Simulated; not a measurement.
Consider a 16-atom cell of (Ti,Zr)N started in the rock salt structure, site fractions Ti 0.750, Zr 0.250, short-range order -0.11 among the nearest mixed sites of the first mixed sublattice (0 is random, a negative value favours unlike neighbours), space group Cmmm at the end, an ordered arrangement that its symmetry holds. Its start, already relaxed with the CHGNet potential:

```
CELL_PARAMETERS angstrom
      0.00000     4.34469     4.34469
      4.34462    -0.00095     4.34564
      4.34462     4.34564    -0.00095
ATOMIC_POSITIONS crystal
  Ti 0.00000 0.00000 0.00000
  Ti 0.00000 0.00000 0.50000
  Ti 0.00000 0.50000 0.00000
  Ti 0.00000 0.50000 0.50000
  Zr 0.50000 0.00000 0.00000
  Ti 0.50000 0.00000 0.50000
  Ti 0.50000 0.50000 0.00000
  Zr 0.50000 0.50000 0.50000
  N  0.24444 0.25556 0.25556
  N  0.23933 0.25000 0.75000
  N  0.23933 0.75000 0.25000
  N  0.24444 0.75556 0.75556
  N  0.75556 0.24444 0.24444
  N  0.76067 0.25000 0.75000
  N  0.76067 0.75000 0.25000
  N  0.75556 0.74444 0.74444
```

Level of theory: PBE (plane waves to 420 eV, PAW). Spin–orbit coupling is left out; the runs are not spin-polarised. Its k-point mesh 5×5×5, Fermi–Dirac width 0.05 eV.

Problem. The start is already close to the PBE minimum. Read its volume and bond lengths off the cell as a first estimate, then give those after relaxing the cell and atoms with PBE.

Solution. 
| Property | Value |
|---|---|
| volume per atom | 10.25 Å³ |
| N–Ti bonds (within 1.22 times the sum of covalent radii) | 2.156 Å on average, from 2.119 to 2.174 (36) |
| N–Zr bonds (within 1.22 times the sum of covalent radii) | 2.225 Å on average, from 2.223 to 2.225 (12) |
